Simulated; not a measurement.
Fluorite AuAl₂ was calculated with LDA (PAW).

Settings: plane-wave cutoff 520 eV, 18×18×18 k mesh, Fermi–Dirac smearing of a width set by the program, scalar-relativistic PAW data made under PBE.

Computed at the level's own relaxed cell.

Elastic tensor (GPa, Voigt notation, ions relaxed):

```
  161.9   101.3   101.3     0.0     0.0     0.0
  101.3   161.9   101.3     0.0     0.0     0.0
  101.3   101.3   161.9     0.0     0.0     0.0
    0.0     0.0     0.0    54.4     0.0     0.0
    0.0     0.0     0.0     0.0    54.4     0.0
    0.0     0.0     0.0     0.0     0.0    54.4
```

Worked from these constants: the tetragonal shear constant is C′ = (C11 − C12)/2 = 30.3 GPa against C44 = 54.4 GPa, so the tetragonal shear is the softer. The Zener ratio C44/C′ is 1.80 (1 for an isotropic solid), and the Cauchy pressure C12 − C44 is 46.9 GPa. With C11 + 2C12 = 364.5 GPa all three Born conditions hold; they don't test modes at the zone boundary.

Spin–orbit coupling is not included; it can shift volumes and moduli of such heavy elements.

The computed numbers hold no vibrational or temperature effects.

The program is a code for electronic structure.
